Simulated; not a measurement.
Given:

```yaml
crystal:
  lattice:
    - [4.18699, 0.00000, 0.00000]
    - [-2.09349, 3.62604, -0.04315]
    - [0.00000, -0.08208, 6.89779]
  atoms:
    - { symbol: Cu, position: [0.66520, 0.33039, 0.87372] }
    - { symbol: Cu, position: [0.33220, 0.66439, 0.37373] }
    - { symbol: I, position: [0.66816, 0.33632, 0.50128] }
    - { symbol: I, position: [0.33445, 0.66890, 0.00127] }
```

No spin polarisation.

All numbers come from PBEsol (plane waves to 420 eV, PAW, spin-orbit coupling left out). Settings: 9×9×5 k-points, 0.05 eV Fermi–Dirac smearing.

Q: What stress (xx, yy, zz, yz, xz, xy; compression positive) does the calculation give?

A: (0.01, -0.01, 0.00, 0.33, 0.00, 0.00) GPa.

Q: What band gap does the calculation give?

A: 1.22 eV.

With I present, leaving out spin-orbit coupling can change the band edges. The cells carry an imposed strain or load. No phonon test of stability was made. All final runs are without spin polarisation. The cell was made from CuI in the wurtzite structure (space group P6_3mc, No. 186) by this change: tensor shear ε_yz = −1.19 %. This is not the structure that CuI has at room temperature and ambient pressure.

The program is a code for electronic structure.
